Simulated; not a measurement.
## InP under a change: In → Ga

Consider InP in the zinc blende structure (space group F-43m, No. 216; a = 5.8788 Å).

Modification: full substitution In → Ga, then cell and atoms are relaxed.

Method: PBEsol, no spin-orbit coupling, earlier PAW set. Settings: 11×11×11 k-points, 0.05 eV Fermi–Dirac smearing, for the changed cell.

- Volume per atom: 20.11 Å³ (base 25.40 Å³)
- Density: 4.16 g/cm³ (base 4.77 g/cm³)
- Lattice parameter a: 5.439 Å (base 5.879 Å)
- Space group: F-43m (No. 216) (base F-43m (No. 216))
- Band gap: 1.45 eV (base 0.57 eV)
- Gap character: indirect, Γ → Γ–X (87 % along) (base direct at Γ)
- Width of the top valence band: 3.51 eV (base 2.92 eV)
- Electron mass (principal values): 0.22, 0.23, 1.1 mₑ (off the special points) (base 0.045 mₑ (at Γ))
- Hole mass (degenerate bands, along [100]): 0.11, 0.37, 0.37 mₑ (at Γ) (base 0.045, 0.43, 0.43 mₑ (at Γ))

Final structure:

```xyz
2
Lattice="0.0000 2.7195 2.7195 2.7195 0.0000 2.7195 2.7195 2.7195 0.0000" Properties=species:S:1:pos:R:3 pbc="T T T"
P      4.0792     4.0792     4.0792
Ga     0.0000     0.0000     0.0000
```

Effective masses come from finite differences of ±0.01 Å⁻¹. One number stands for values within 4 % of each other. No phonon test of stability was made.
